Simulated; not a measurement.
**Response to strain in Tl**

Base system: Tl in the hcp (Mg type) structure (space group P6_3/mmc, No. 194; a = 3.555 Å, c = 5.516 Å; relaxed with 0.1 eV smearing). Axes: x lies along a and z along c of the hexagonal cell.

Strains are applied to the cell and any free atomic positions relax; under biaxial strain the out-of-plane vector relaxes too; under stress the whole cell relaxes.

Level of theory: r2SCAN/PAW, spin-orbit coupling left out, earlier PAW set.

Notes on the quantities. energy relative to the base: free energy F; pressure: mean of the normal stresses, compression positive.

```tsv
variant	energy relative to the base	volume per atom	pressure
base	0 meV/atom	30.19 Å³	0.0 GPa
biaxial strain +0.26 %, plane normal [001], relaxed out of plane	–	30.27 Å³	-0.1 GPa
isotropic strain +3.89 %	+35 meV/atom	33.85 Å³	-2.7 GPa
uniaxial strain ε_xx = +2.95 %	+2.6 meV/atom	31.08 Å³	-0.8 GPa
uniaxial strain ε_yy = −0.38 %	+0.1 meV/atom	30.08 Å³	0.1 GPa
uniaxial strain ε_yy = −0.31 %	0.0 meV/atom	30.10 Å³	0.1 GPa
uniaxial strain ε_zz = −5.43 %	+18 meV/atom	28.55 Å³	2.4 GPa
uniaxial strain ε_zz = −1.35 %	+1.0 meV/atom	29.78 Å³	0.5 GPa
tensor shear ε_xz = −0.46 %	+0.1 meV/atom	30.19 Å³	0.0 GPa
uniaxial stress, 8 GPa compression along z	+0.203 eV/atom	33.68 Å³	–
```

Stability under load was not tested beyond the relaxation. Under uniaxial stress, 8 GPa compression along z the cell changed shape so far that it is another structure.
